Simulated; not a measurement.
Given:

End structure of the (110) surface of bcc Ta in its 1x1 cell, outermost plane spacing 2.35 Å in the ideal cut:

```
CELL_PARAMETERS angstrom
      2.87436     0.00000     0.00000
     -0.95812     2.70998     0.00000
      0.00000     0.00000    25.50000
ATOMIC_POSITIONS crystal
  Ta 0.50000 0.50000 0.31955
  Ta 0.00000 0.00000 0.40772
  Ta 0.50000 0.50000 0.50000
  Ta 0.00000 0.00000 0.59228
  Ta 0.50000 0.50000 0.68045
```

Model: 5-atom slab, 9.4 Å thick at the start (thin: gaps and levels are the slab's own), 14x14x1 mesh, Fermi-Dirac 0.1 eV, dipole correction, all atoms relaxed; start symmetry kept, larger cells not searched; no spin, no spin-orbit, no U.

### Question
Predict the surface energy (mean of both faces) from PBE.

### Answer
2.38 J/m²

### Question
Estimate the work function of the top face that PBE returns for this input.

### Answer
4.73 eV
